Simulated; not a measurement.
Phonon-limited electron mobility of Ge (Fd-3m) in cm²/(V·s), PBE, finite-displacement electron-phonon coupling, linearised Boltzmann equation. Condition of this run: hydrostatic pressure 6 GPa (the target of the relaxation). Geometry: relaxed with this functional, without spin-orbit coupling.

```json
[
 {"Condition": "250 K", "μ": "6500"},
 {"Condition": "300 K", "μ": "4800"},
 {"Condition": "350 K", "μ": "3700"},
 {"Condition": "400 K", "μ": "?"},
 {"Condition": "500 K", "μ": "1970"},
 {"Condition": "600 K", "μ": "?"}
]
```

Problem. Some entries are withheld; supply them.

Solution. 
- 400 K, μ: 2900
- 600 K, μ: 1410

Problem. What exponent p of μ ∝ T^−p fits 200 to 400 K (along x)?

Solution. p ≈ 1.7; acoustic deformation-potential scattering alone gives 1.5.

Scattering by harmonic phonons alone: no impurities, screening or carrier-carrier scattering, bands fixed at 0 K. From a coarser fine mesh the values given move by up to 8 %. The mesh was bound by memory.
